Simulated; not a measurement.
## YN: strain along the normal

YN (rock salt, Fm-3m, 13.996 Å³/atom at rest) under an equal strain ε in the (001) plane with the normal axis free, as in a coherent film. LDA in a plane-wave DFT program (PAW, default set), 420 eV, 12×12×12 Γ-centred mesh, Fermi-Dirac smearing 0.05 eV; ions are relaxed within the symmetry of each cell.

Here s stands for strain and y for normal strain.

```csv
strain (%),normal strain (%)
-3.00,?
-1.50,0.71
-1.00,0.47
-0.50,0.23
0.00,0.00
0.50,-0.23
1.00,-0.45
1.50,-0.67
```

Q: Fit y against s with a straight line, and predict the withheld value at s = -3.00.

A: Means: s 0, y 0.009. About the means, the sum of products is -3.2200 and the sum of squares of s is 7.0000; the slope is their ratio. Least squares gives y = 0.009 - 0.4600·s. Residuals (row less fit): 0.011, 0.001, -0.009, -0.009, -0.009, 0.001, 0.011; standard error 0.010 (degrees of freedom: 5). The slope, -0.46 ± 0.00, is the elastic response of the normal axis, −2C12/C11 for this plane. At the withheld row, y = 0.009 - 0.4600 × (-3.0) = 1.389%. The calculation gives 1.45%, 0.061% above the prediction (2.9 % of the range of y in the table, the withheld value included). The row lies outside the fitted rows, so this is an extrapolation. From the scatter of the fitted rows alone, a prediction at this place has a standard error of 0.015%, so the miss is 4.1 times that.

One order more, fitted to all 13 runs of the series, follows each within 0.01, so the miss is the next term of a smooth law. This level leaves no gap over 0.05 eV at strain -3.00, -1.50, -1.00, -0.50, 0.00, 0.50, 1.00, 1.50, where the mesh may be coarse. Rows are the converged runs of the series near zero and its far end; series whose fitted rows scatter by over a few per cent of the range, as at a crossing or softening among them, aren't shown in this form. Most that stay on the fit to the last digits aren't either.
